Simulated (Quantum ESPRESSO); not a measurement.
## Refining one setting for a sheet of TiSe2 (3 atoms in the cell)

```yaml
crystal:
  lattice:
    - [3.54334, 0.00000, 0.00000]
    - [-1.77167, 3.06862, 0.00000]
    - [0.00000, 0.00000, 16.94002]
  atoms:
    - { symbol: Ti, position: [0.00000, 0.00000, 0.50000] }
    - { symbol: Se, position: [0.33333, 0.66667, 0.58678] }
    - { symbol: Se, position: [0.66667, 0.33333, 0.41322] }
```

Computed with PBE, PseudoDojo standard norm-conserving (PBE) pseudopotentials (plane waves; Quantum ESPRESSO).

The starting cell was generated: these elements placed on a structure prototype, without a prior relaxation; it need not be a known phase or ordering of this composition. Its lattice was rescaled in the plane by a random factor within 2.5 % of one. Spin polarisation is off, so a magnetic state, if there is one, cannot be reached.

Held fixed: ecutwfc = 90 Ry; occupations = smearing; smearing = gauss; degauss = 0.0099958 Ry; potentials = {Ti: Ti.upf, Se: Se.upf}; K_POINTS = automatic 6 6 1 0 0 0; conv_thr = 1e-10 Ry; mixing_beta = 0.4.

ΔF is the free energy per atom less that of the last row (28.0). The mesh has one k-point along the sheet's normal, so at small vacuum, where neighbouring sheets interact, the band dispersion between them is not sampled. ΔF there mixes this mesh error with the interaction and is no interlayer binding energy; the forces there carry the mesh error too.

The series runs over vacuum between outermost atoms (Å) = 3.0; 4.0; 5.0; 6.0; 8.0; 10.0; 12.0; 14.0; 15.0; 18.0; 22.0; 28.0.

### Question
From which setting on does the largest force stay within 0.005 eV/Å of the last one?

### Answer
From vacuum between outermost atoms (Å) = 6.0 on; the one before it is off by 0.0072 eV/Å. The value it settles on is 0.892 eV/Å at this level of theory and with the other settings as held.

| vacuum between outermost atoms (Å) | ΔF (meV/atom) | largest force (eV/Å) | plane waves | iterations |
|---|---|---|---|---|
| 3.0 | -40.3 | 0.896 | 6330 | 14 |
| 4.0 | 4.8 | 0.890 | 7362 | 14 |
| 5.0 | 7.5 | 0.885 | 8466 | 14 |
| 6.0 | 3.9 | 0.888 | 9492 | 13 |
| 8.0 | 0.48 | 0.892 | 11622 | 13 |
| 10.0 | 0.04 | 0.892 | 13728 | 13 |
| 12.0 | -0.01 | 0.892 | 15846 | 13 |
| 14.0 | -0.01 | 0.892 | 17962 | 13 |
| 15.0 | -0.01 | 0.892 | 19038 | 14 |
| 18.0 | -0.01 | 0.892 | 22200 | 13 |
| 22.0 | -0.01 | 0.892 | 26472 | 13 |
| 28.0 | 0.00 | 0.892 | 32820 | 12 |
